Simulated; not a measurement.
Consider a periodic stack without vacuum, RuAl (0 0 1) on monoclinic HfO2 (0 1 0) (film strained to the substrate, faces as cut): substrate slab Hf36O72, film Al27Ru27, surface cells [[-2, 1], [-1, -1]] and [[-4, 1], [-1, -2]], film strained by -0.9 and +1.5 %, faces Hf/Hf and Ru/Al as cut (like faces can put a slab off its formula). Its start:

```xyz
162
Lattice="12.4000 0.0000 -0.0123 1.6127 6.5891 -0.0049 3.4889 3.0968 27.2106" Properties=species:S:1:pos:R:3 pbc="T T T"
Hf     6.9080     1.4498     1.4348
Hf     3.8666     5.8269     1.4478
Hf    11.5905     3.6355     1.4233
Hf    10.1981     0.6797     5.8727
Hf     7.1425     5.0747     5.8786
Hf     2.4651     2.8770     5.8866
Hf     8.6021     2.8597     3.7927
Hf     3.9271     0.6639     3.8128
Hf    13.2687     5.0474     3.7903
Hf    10.0030     5.8931     3.2133
Hf     5.3362     3.6896     3.2348
Hf    13.0568     1.4909     3.2167
O      5.3556     1.5343     2.5955
O      2.3016     5.9134     2.5887
O     10.0305     3.7280     2.5727
O     11.5721     0.5273     4.3390
O      8.5165     4.9257     4.3445
O      3.8396     2.7297     4.3550
O     10.0524     2.7029     5.2480
O      6.9885     7.1022     5.2626
O      2.3187     4.9001     5.2644
O      8.8043     6.0883     1.5412
O      4.1568     3.8681     1.5268
O     11.8552     1.6740     1.5153
O      6.7962     3.0538     4.8880
O      2.1199     0.8568     4.9021
O     11.4669     5.2482     4.8821
O     11.7937     5.5203     2.2666
O      7.1185     3.3328     2.2737
O      2.4464     1.1268     2.2891
O      8.6458     1.3069     2.4039
O      5.5879     5.6899     2.4255
O     13.3166     3.4851     2.3988
O      8.3446     0.8417     4.8170
O      5.2873     5.2330     4.8280
O     13.0149     3.0343     4.8064
Hf     6.8388     1.4826     6.3588
Hf     3.7813     5.8718     6.3597
Hf    11.5048     3.6786     6.3452
Hf    11.8371     7.2959    11.0547
Hf     7.1555     5.0989    11.0770
Hf     2.4859     2.9045    11.0810
Hf     8.6738     2.8818     8.9257
Hf     5.6084     7.2706     8.9394
Hf    13.3333     5.0669     8.9093
Hf     9.9933     5.8976     8.4867
Hf     5.3226     3.6987     8.4948
Hf    13.0514     1.4996     8.4869
O      5.4505     1.6677     7.8533
O      2.3897     6.0622     7.8390
O     10.1041     3.8785     7.8159
O     13.2378     7.0896     9.6024
O      8.5464     4.9173     9.6076
O      3.8856     2.7129     9.6217
O     10.0948     2.7216    10.3846
O      6.9991     7.1316    10.4558
O      2.3602     4.8948    10.4109
O      8.5774     6.0532     7.0088
O      3.9079     3.8478     7.0211
O     11.6346     1.6554     7.0117
O      6.8510     3.0682    10.0501
O      3.7824     7.4523    10.0523
O     11.5087     5.2513    10.0021
O     11.8261     5.7107     7.3729
O      7.1487     3.5144     7.3859
O      2.4840     1.3198     7.4001
O      8.6751     1.3104     7.4623
O      5.6133     5.7030     7.4677
O     13.3413     3.5037     7.4485
O      9.9788     7.4624     9.9769
O      5.3200     5.2586     9.9812
O     13.0516     3.0645     9.9674
Hf     6.8650     1.5201    11.5366
Hf     3.7622     5.8740    11.5317
Hf    11.5213     3.7067    11.5228
Hf    11.7375     7.2545    16.0795
Hf     7.3669     5.0611    16.2300
Hf     2.4589     2.9436    16.1412
Hf     8.7079     2.8605    14.1747
Hf     5.5282     7.3822    13.9849
Hf    13.3875     5.0545    14.1672
Hf    10.0912     5.9258    13.6092
Hf     5.4381     3.7739    13.7403
Hf    14.6724     8.1358    13.6940
O      5.5179     1.7250    13.1142
O     14.7904     6.1117    12.9962
O     10.1139     3.8791    13.0044
O     13.3599     7.1554    14.9134
O      8.7599     5.0241    14.8998
O      4.1866     2.7241    15.0273
O     10.0084     2.6039    15.6641
O      7.5861     7.0024    17.1183
O     14.8606     4.7924    15.5056
O      8.5699     6.0991    12.2102
O      3.9173     3.8490    12.2858
O     11.6322     1.6979    12.2053
O      6.9367     3.2888    15.1947
O      3.8633     7.7071    15.0935
O     11.5791     5.4220    15.0740
O     11.8654     5.7226    12.4757
O      7.1638     3.5584    12.5628
O      4.1380     7.9218    12.5300
O     10.3186     7.9469    12.5968
O      5.5864     5.7295    12.6209
O     13.3652     3.5253    12.6142
O     10.0021     7.4460    15.0304
O      5.8592     5.6828    15.1156
O     13.0927     3.0926    15.0939
Al    11.5290     3.6659    19.8608
Al    13.7784     7.3310    19.8603
Al     8.5804     2.8946    19.8892
Al    10.8824     6.5888    19.8829
Al     7.2258     8.7208    19.8728
Al     7.8768     5.8196    19.8895
Al     4.2988     8.0431    19.8902
Al     4.9584     5.0930    19.8941
Al    14.4200     4.3869    19.8656
Ru    11.9835     8.4217    18.4789
Ru    12.6443     5.5133    18.4355
Ru     9.0608     7.5732    18.4261
Ru     9.7107     4.7816    18.4985
Ru     6.0341     6.9124    18.4253
Ru     6.7615     3.9541    18.5477
Ru    15.5586     6.2112    18.4681
Ru     3.8065     3.2841    18.5054
Ru    13.3447     2.5568    18.4528
Al    11.5102     3.6680    22.8455
Al    13.7886     7.3129    22.8296
Al     8.5752     2.9286    22.8384
Al    10.8529     6.5670    22.8307
Al     7.2513     8.7716    22.8121
Al     7.9215     5.8388    22.8479
Al     4.3100     8.0424    22.8386
Al     4.9694     5.1098    22.8458
Al    14.4405     4.3914    22.8482
Ru    11.9897     8.4197    21.4087
Ru    12.6505     5.4850    21.4040
Ru     9.0457     7.6632    21.3819
Ru     9.7148     4.7512    21.4130
Ru     6.1066     6.9307    21.3998
Ru     6.7716     4.0017    21.4317
Ru    15.5731     6.2142    21.3972
Ru     3.8320     3.2775    21.4245
Ru    13.2990     2.5591    21.4145
Al    11.5231     3.6185    25.7752
Al    13.7596     7.3322    25.7261
Al    10.1853     9.5081    25.7751
Al    10.8610     6.5925    25.7656
Al     7.2568     8.7734    25.6563
Al     7.9194     5.8999    25.8589
Al    16.7461     8.0528    25.7536
Al     4.9772     5.1107    25.8054
Al    14.4765     4.4034    25.8628
Ru    11.9756     8.4150    24.3807
Ru    12.6600     5.4697    24.4335
Ru     9.0667     7.6716    24.3873
Ru     9.7061     4.7576    24.4562
Ru     6.1156     6.9252    24.4028
Ru     6.7917     4.0437    24.4309
Ru    15.5851     6.2172    24.4179
Ru     3.8260     3.3046    24.4171
Ru    14.9361     9.1553    24.4178
```

The start was prepared with a machine-learned potential, and the result is one local minimum, with the in-plane cell held and forces under 0.04 eV/Å; the film can end far from its bulk form.

Computed with PBE (plane waves to 420 eV, PAW). Spin–orbit coupling is left out; the runs are not spin-polarised; PBE gaps are too small against experiment. Its k-point mesh 2×4×1, Fermi–Dirac width 0.05 eV.

**Question.** Predict the relaxed interface.

**Answer.** 
```
Item                                                                                       Result
--------------------------------------------------------------------------------  ---------------
interface area                                                                            81.7 Å²
period                                                                                    26.41 Å
gaps between the outermost planes at the two interfaces                           1.42 and 1.42 Å
Hf–Ru contacts across the interfaces within 1.22 times the sum of covalent radii  13, mean 3.13 Å
Al–Hf contacts across the interfaces within 1.22 times the sum of covalent radii  11, mean 3.17 Å
O–Ru contacts across the interfaces within 1.22 times the sum of covalent radii    4, mean 2.11 Å
Al–O contacts across the interfaces within 1.22 times the sum of covalent radii    3, mean 1.85 Å
```
